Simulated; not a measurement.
## The (113) surface of silicon, 1 pair of surface atoms bonded, Ge on all surface atoms, Cl on every dangling bond (bottom of the slab: built like the top, H on every dangling bond, free)

Calculation: PBE (plane waves to 420 eV, PAW).

Model: 44-atom slab, 17.0 Å thick at the start with caps and adatoms, 4x5x1 mesh, Fermi-Dirac 0.025 eV, dipole correction, 4 atoms held, the rest relaxed; no symmetry held; no spin, no spin-orbit, no U. In PBE it lies 0.63 eV a 1x1 cell over the lowest computed structure of the same composition (1 pair of surface atoms bonded, Ge on all atoms bonded under the surface atoms, Cl on every dangling bond).

```yaml
gap_of_the_slab_on_its_k_mesh: 0.97 eV
highest_filled_level_below_the_top_vacuum_level: 6.44 eV
energy_released_by_relaxation: 1.15 eV
cost: roughly 27 core-minutes
```
